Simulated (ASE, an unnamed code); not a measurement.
CdF2 (fluorite type), cell Cd32F64, started from the crystal [in the CHGNet run: it stayed crystalline; mean temperature 298 K (target 300 K); density 5.81 g/cm³, volume +10 % from the start crystal's], 300 K. 6 frames were taken from MD with the machine-learned potential CHGNet 0.3.0 run with ASE and computed both with PBE (unnamed code) and with the machine-learned potential CHGNet 0.3.0.

plane-wave cutoff: 420 eV
k-points: Γ only
Fermi-Dirac width: 0.026 eV
spin: not polarised; no spin-orbit coupling

The cell was prepared with CHGNet: settle: 800 steps of 1.5 fs, 300 K, Langevin with a Berendsen-type barostat every 10 steps; hold: 300 steps, 300 K, NVT (Langevin) at the mean cell. A crystal that survives a few picoseconds in a small periodic cell needn't be the stable phase at this temperature. On the run's last frame a denser k-mesh moved the forces by 0.004 eV/Å rms, the static pressure by -0.04 GPa and the free energy by -3 meV/atom, which is about how far such values are converged.

**Question.** Is the potential accurate for this state? Give its errors.

**Answer.** 
```json
{
  "rms force component in DFT": "0.39 eV/Å",
  "rms force difference, CHGNet less DFT": "0.051 eV/Å",
  "relative_force_difference": "13 %",
  "slope of CHGNet against DFT forces": "0.90",
  "rms_difference_of_relative_energies": "0.4 meV/atom",
  "spread of DFT energies over the frames": "2.2 meV/atom",
  "static pressure, CHGNet less DFT": "+0.63 GPa",
  "force_difference_by_element": "Cd 0.059, F 0.047 eV/Å"
}
```
Forces are off by 13 % of their rms size. The potential was trained on another code's PBE and PBE+U relaxation paths of database crystals (MPtrj), so part of the difference may be that of settings. The k-mesh explains little of it: a denser one moves the DFT forces of one frame by only 0.004 eV/Å rms and its pressure by -0.04 GPa.
